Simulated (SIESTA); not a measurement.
# Short convergence ladders for a (110) slab of SiSe2 (cut from a parent of space group no. 72; 6 atoms in the cell)

```
CELL_PARAMETERS angstrom
      6.53187     0.00000     0.00000
    -10.38858     5.27172     0.00000
      0.00000     0.00000    17.46600
ATOMIC_POSITIONS crystal
  Se 0.00000 0.48115 0.48022
  Se 0.00000 0.18653 0.51978
  Se 0.00000 0.81261 0.40078
  Se 0.00000 0.85507 0.59922
  Si 0.50000 0.08384 0.50000
  Si 0.50000 0.58384 0.50000
```

Base method: GGA PBE, numerical atomic orbitals DZP, PseudoDojo PBE standard norm-conserving potentials (rewritten from UPF to PSML) (SIESTA).

Base settings: XC.functional = GGA; XC.authors = PBE; potentials = PseudoDojo PBE standard; PAO.BasisSize = DZP; PAO.EnergyShift = 0.01 Ry; MeshCutoff = 400 Ry; kgrid.MonkhorstPack = 4 4 1; OccupationFunction = FD; ElectronicTemperature = 0.05 eV; MaxSCFIterations = 150.

Core times come from one kind of shared machine, to one figure; runs under 30 s give none.

**The vacuum**

The mesh stays at the base's, so the ladder's end is converged at best in this setting alone.

Only quantities that move along the ladder and can be compared are tabulated; forces are left out, as grid noise moves with the cell.

| vacuum between outermost atoms (Å) | free energy less the last step's (meV/atom) | gap on the mesh (eV) | core time / last (rough) |
|---|---|---|---|
| 3.0 | 234.38 | 2.251 | 1 |
| 4.0 | 37.99 | 2.584 | 0.7 |
| 5.0 | 7.63 | 2.621 | 1 |
| 6.0 | 0.12 | 2.626 | 0.8 |
| 7.0 | 0.08 | 2.626 | 0.9 |
| 10.0 | 0.09 | 2.626 | 0.9 |
| 14.0 | 0.03 | 2.626 | 1 |
| 20.0 | 0.05 | 2.626 | 0.7 |
| 30.0 | 0.00 | 2.626 | 1 |

Smallest vacuum between outermost atoms (Å) that holds the gap on the mesh within 0.02 eV of the last step, with all finer ones: 5.0; the step before is off by 0.042 eV.

Smallest vacuum between outermost atoms (Å) that holds the free energy within 1 meV/atom of the last step, with all finer ones: 6.0; the step before is off by 7.6 meV/atom.

**The cutoff of the real-space grid**

The mesh stays at the base's, so the ladder's end is converged at best in this setting alone.

Only quantities that move along the ladder and can be compared are tabulated.

| MeshCutoff | free energy less the last step's (meV/atom) | largest difference of a force vector from the last step's (eV/Å) | core time / last (rough) |
|---|---|---|---|
| 200 Ry (236 Ry used) | -23.66 | 0.014 | 0.1 |
| 240 Ry (266 Ry used) | -13.02 | 0.003 | 0.1 |
| 280 Ry (339 Ry used) | -4.75 | 0.002 | 0.3 |
| 340 Ry (340 Ry used) | -7.65 | 0.002 | 0.2 |
| 400 Ry (415 Ry used) | -2.78 | 0.001 | 0.5 |
| 480 Ry (525 Ry used) | -1.07 | 0.001 | 0.5 |
| 600 Ry (648 Ry used) | -0.25 | 0.001 | 0.6 |
| 800 Ry (1016 Ry used) | 0.00 | 0.000 | 1 |

Coarsest MeshCutoff that holds the free energy within 2 meV/atom of the last step, with all finer ones: 480 Ry (525 Ry used); the step before is off by 2.8 meV/atom.

Coarsest MeshCutoff that holds the forces within 0.01 eV/Å of the last step, with all finer ones: 240 Ry (266 Ry used), at about 0.1 of the last step's time; the step before is off by 0.014 eV/Å.

On the base run: the starting cell comes from a database of computed structures (which also holds hypothetical and non-ambient phases and stackings), without a prior relaxation at this level. The slab is cut from that crystal, and its faces are unrelaxed. Its lattice was rescaled by up to half a per cent. Spin polarisation is off, though cut faces can carry moments; a gap of a slab can lie between surface states. Values carry the incompleteness of an atom-centred basis. Another mesh or the band path of this cell gives a smaller gap, so this value is not converged in the mesh.

Left out of this page: 1 run of the series outside the window shown, repeating another row's setting, or not comparable.
